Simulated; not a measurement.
**corundum (0 0 1) on diamond (1 1 1) (film strained to the substrate, faces as cut)**

A periodic stack without vacuum, corundum (0 0 1) on diamond (1 1 1) (film strained to the substrate, faces as cut): substrate slab C56, film Al12O18, surface cells [[-2, 2], [-2, 0]] and [[1, 0], [1, 1]], film strained by +5.0 and +5.0 %, faces C/C and Al/Al as cut (like faces can put a slab off its formula).

The start was prepared with a machine-learned potential, and the result was relaxed without spin polarisation, with the in-plane cell held and forces under 0.04 eV/Å. The spin-polarised state is lower in energy and has forces over 0.4 eV/Å at this geometry, so this isn't its minimum; the film can end far from its bulk form.

These are PBE (plane waves to 420 eV, PAW) values and carry that method's errors. Scalar-relativistic, without spin–orbit coupling; PBE gaps are too small against experiment. Its k-point mesh 5×5×1, Fermi–Dirac width 0.05 eV.

| Quantity | Result |
|---|---|
| interface area | 22.1 Å² |
| period | 28.50 Å |
| gaps between the outermost planes at the two interfaces | 2.04 and 2.04 Å |
| Al–C contacts across the interfaces within 1.22 times the sum of covalent radii | 2, mean 2.04 Å |
| spin-polarised check at this geometry | moment of 4.0 μB per cell, energy 0.67 eV per cell below the unpolarised state |

```xyz
86
Lattice="5.0497 0.0001 0.1152 2.5250 4.3743 0.0442 0.5604 -0.6361 28.5265" Properties=species:S:1:pos:R:3 pbc="T T T"
C      6.6075     2.6638     1.4025
C      4.0737     2.6664     1.3465
C      5.3423     0.4803     1.3307
C      2.8178     0.4854     1.3225
C      4.0921     4.1250     1.0391
C      6.6078     4.1192     1.0954
C      2.8284     1.9371     0.8275
C      5.3445     1.9430     1.0729
C      4.0286     1.2164     3.4792
C      1.5067     1.2160     3.4211
C      5.2923     3.4025     3.5043
C      2.7672     3.4009     3.4434
C      6.5650     2.6717     3.0350
C      4.0418     2.6730     2.9780
C      5.3035     0.4850     3.0219
C      2.7799     0.4840     2.9558
C      3.9820     4.1381     5.5419
C      6.5069     4.1382     5.5997
C      2.7195     1.9510     5.5187
C      5.2444     1.9511     5.5775
C      3.9947     1.2199     5.0384
C      1.4681     1.2197     4.9804
C      5.2564     3.4076     5.0590
C      2.7313     3.4085     5.0026
C      6.4590     2.6866     7.6668
C      3.9342     2.6865     7.6087
C      5.1966     0.4995     7.6445
C      2.6717     0.4993     7.5867
C      3.9462     4.1430     7.0898
C      6.4711     4.1431     7.1477
C      2.6837     1.9558     7.0676
C      5.2086     1.9559     7.1255
C      3.8863     1.2351     9.6752
C      1.3617     1.2338     9.6167
C      5.1480     3.4225     9.6960
C      2.6250     3.4226     9.6384
C      6.4233     2.6915     9.2156
C      3.8983     2.6914     9.1566
C      5.1607     0.5044     9.1925
C      2.6359     0.5043     9.1348
C      3.8390     4.1576    11.7127
C      6.3630     4.1586    11.7782
C      2.5778     1.9709    11.6991
C      5.1008     1.9694    11.7565
C      3.8505     1.2398    11.2298
C      1.3258     1.2415    11.1761
C      5.1140     3.4260    11.2553
C      2.5865     3.4263    11.1975
C      6.3130     2.7063    13.9054
C      3.7965     2.6995    13.6624
C      5.0490     0.5171    13.6967
C      2.5337     0.5233    13.6387
C      3.7990     4.1624    13.4034
C      6.3234     4.1575    13.4096
C      2.5338     1.9789    13.3335
C      5.0674     1.9762    13.3878
Al     3.6890     1.2671    17.3962
Al     6.2527     2.7205    15.9410
Al     1.1715    -0.1909    17.0697
Al     6.1690     2.7314    19.2637
O      2.0961     1.2216    16.2475
O      4.4900     2.6902    16.2904
O      2.6911    -0.1900    18.3637
O      5.4130     1.1583    18.4219
O      2.8881     2.8448    18.3589
O      4.5628    -0.1170    16.3036
Al     6.1015     2.7401    21.9438
Al     1.1049    -0.1838    19.6901
Al     3.5925     1.2798    21.3116
Al     1.0143    -0.1717    23.4062
O      4.6041     2.7407    20.5533
O      4.3817    -0.3144    20.5565
O      5.0904     1.2788    22.7018
O      2.7969     2.6136    22.6458
O      2.7878    -0.0408    22.6544
O      1.8481     1.4053    20.4927
Al     0.9506    -0.1651    26.0268
Al     3.5255     1.2877    23.9922
Al     6.0069     2.7511    25.8602
Al     3.4455     1.2963    27.3171
O      4.4796    -0.1660    24.8472
O      1.7575     1.1752    24.7807
O      2.5519     2.7957    26.8961
O      2.6094    -0.2382    26.9058
O      5.2070     1.3285    26.9647
O      4.2807     2.8611    24.8331
```
